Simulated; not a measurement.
Consider the following.

```xyz
2
Lattice="3.9669 0.0000 0.0000 0.0000 3.9669 0.0000 1.9835 -1.9835 2.8703" Properties=species:S:1:pos:R:3 pbc="T T T"
Na     0.0000     0.0000     0.0000
Cl     3.9669     0.0000     2.8703
```

No spin polarisation.

Computed with PBE, no SOC. Settings: 10×10×10 k-points, 0.05 eV Fermi–Dirac smearing.

Question: Predict the in-plane stress and space group.

Answer: 
- Mean in-plane stress (compression positive) = +0.9 GPa
- Space group = I4/mmm (No. 139)

The cells carry an imposed strain or load. Stability against distortions was not tested. The cell was made from NaCl in the rock salt structure (space group Fm-3m, No. 225) by this change: biaxial strain −1.50 %, plane normal [001], relaxed out of plane.
